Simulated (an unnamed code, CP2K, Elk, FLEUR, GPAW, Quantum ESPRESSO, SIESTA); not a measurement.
One structure in several programs: Ta₂Co (I4/mcm, 6 atoms in the cell)

Self-consistent single point, at a second geometry (lattice scaled by 0.98). First geometry:

```
Ta2Co
1.0
   -3.04214     3.04214     2.48276
    3.04214    -3.04214     2.48276
    3.04214     3.04214    -2.48276
Ta Co
4 2
Cartesian
  4.02384   0.98170   0.00000
 -0.98170   2.06044   2.48276
  2.06044   0.98170   2.48276
  0.98170   2.06044   0.00000
  0.00000   0.00000   3.72414
  0.00000   0.00000   1.24138
```

Shared settings, as the unnamed code writes them: kpoints.mp_grid.grid = 6 6 6; scf.occupations.method = fermi_dirac; scf.occupations.width = 0.1 eV. Potentials and cutoffs stand in the table.

```tsv
code	model	ΔF from the first geometry (meV/atom)	pressure (GPa)	largest force (eV/Å)	cutoff
GPAW	PBEsol, GPAW PAW datasets PBEsol (made by gpaw-setup)	24.5	12.51	0.174	800 eV
unnamed code	PBEsol, PAW files made with PBE	20.4	11.68	0.158	default
Elk	PBEsol, all-electron FP-LAPW, Elk's shipped species files, default APW+lo basis	28.4	–	–	default
CP2K	PBEsol, GPW, DZVP-MOLOPT-SR-GTH basis, GTH-PBE potentials (GTH_POTENTIALS)	17.1	11.10	0.114	grid 600 Ry
SIESTA	GGA PBEsol, numerical atomic orbitals DZP, PseudoDojo PBEsol standard norm-conserving potentials (rewritten from UPF to PSML)	0.8	8.26	0.247	grid 300 Ry
FLEUR	PBEsol, all-electron FLAPW (FLEUR), scalar-relativistic valence	24.8	–	0.186	Kmax 4.2 1/bohr
Quantum ESPRESSO	PBEsol, PSlibrary PAW (PBE) pseudopotentials	15.3	10.06	0.160	50 Ry
```

For Quantum ESPRESSO (by 0.6 GPa) the energy change implies a higher mean pressure, against the two pressures, than for the other programs: a sign of finite-basis (Pulay) stress.

A dash marks a value that a program does not give, or that is left out as unsure.

On the unnamed code's run: spin-orbit coupling is off. Spin polarisation is off.

The spread over the programs that give each value: ΔF from the first geometry within 27.6 meV/atom; pressure within 4.25 GPa; largest force within 0.133 eV/Å.

CP2K and SIESTA use small atom-centred bases, whose incompleteness enters pressures, forces and empty levels differently from a plane-wave cutoff. Elk and FLEUR treat all electrons, but the usual bases taken here (sphere radii, linearisation, local orbitals, empty states) were not tested for convergence, so the values are no reference for the others. The unnamed code's pressure is given at a fixed set of plane waves, as the other plane-wave codes print theirs; with its correction for the finite basis it is 11.75 GPa. In the pressure, SIESTA (by 3.42) and Quantum ESPRESSO (by 1.62) lie more than 1 GPa from the median of the plane-wave programs. In the largest force, SIESTA (0.247 eV/Å) lies well above the plane-wave programs (0.158 to 0.174 eV/Å).

The starting cell comes from a database of computed structures (which also holds hypothetical and non-ambient phases and stackings), without a prior relaxation at this level. For this run, on top of that: lattice scaled by 0.98.

Keys are those of the unnamed code.
